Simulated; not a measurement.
We consider MgO2H2 (P-3m1, No. 164), described by rVV10 (PAW).

Settings: plane-wave cutoff 500 eV, 18×18×8 k mesh (along the axes of the cell as run), Fermi–Dirac smearing 0.05 eV, scalar-relativistic PAW data made under PBE.

Cell (relaxed at this level):

```cif
data_H2MgO2
_chemical_formula_sum 'Mg1 H2 O2'
_space_group_name_H-M_alt 'P-3m1'
_space_group_IT_number 164
_space_group_name_Hall '-P 3 2"'
_cell_length_a 3.17689
_cell_length_b 3.17689
_cell_length_c 4.67986
_cell_angle_alpha 90.000
_cell_angle_beta 90.000
_cell_angle_gamma 120.000
loop_
_atom_site_label
_atom_site_type_symbol
_atom_site_symmetry_multiplicity
_atom_site_Wyckoff_symbol
_atom_site_fract_x
_atom_site_fract_y
_atom_site_fract_z
_atom_site_occupancy
Mg1 Mg 1 a 0.00000 0.00000 0.00000 1
H1 H 2 d 0.33333 0.66667 0.43060 1
O1 O 2 d 0.33333 0.66667 0.22303 1
```

Problem. What does this level give for the band gap?

Solution. 
* **band gap**: 4.18 eV (on the SCF k mesh)

The computed numbers hold no vibrational or temperature effects.
